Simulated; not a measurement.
System: Ge-vacancy pair (Ge on one host Al site, one Al site vacant) in fcc Al (neutral cell). The step: the Ge atom itself jumps into the vacancy (Ge-vacancy distance between ideal sites 2.86 Å throughout); the atom moves 2.62 Å along (0.00, 0.46, 0.46) of the unit cell; the moving atom starts with neighbours 4 Al at 2.81, 2 Al at 2.88, 4 Al at 2.93, Al at 2.98 Å and ends with 4 Al at 2.81, 2 Al at 2.88, 4 Al at 2.93, Al at 2.98 Å. DFT values are from the program (plane-wave PAW, 420 eV unless said) in a cell of 32 host sites, spin-restricted, static, with no finite-size correction. Forms of the defect that were not tried may lie lower. The two ends of this jump are equivalent by symmetry, so the backward barrier equals the forward one. For the PBE band: the program found a first-order saddle point.

```
Level                                                                           Forward barrier (eV)  Cost of the band or of the saddle's single point
------------------------------------------------------------------------------  --------------------  ------------------------------------------------
CHGNet universal potential (has no charge state), its own band                                  0.06                                                 -
PBE, a 4×4×4 k-point mesh shifted by half a step, band relaxed                                  0.37                           roughly 80 core-minutes
PBE, a 6×6×6 k-point mesh shifted by half a step, same geometries                               0.36             about 9 core-minutes (a rough figure)
r2SCAN at 500 eV, a 4×4×4 k-point mesh shifted by half a step, same geometries                  0.39             about 6 core-minutes (a rough figure)
```

The program is an electronic-structure code.
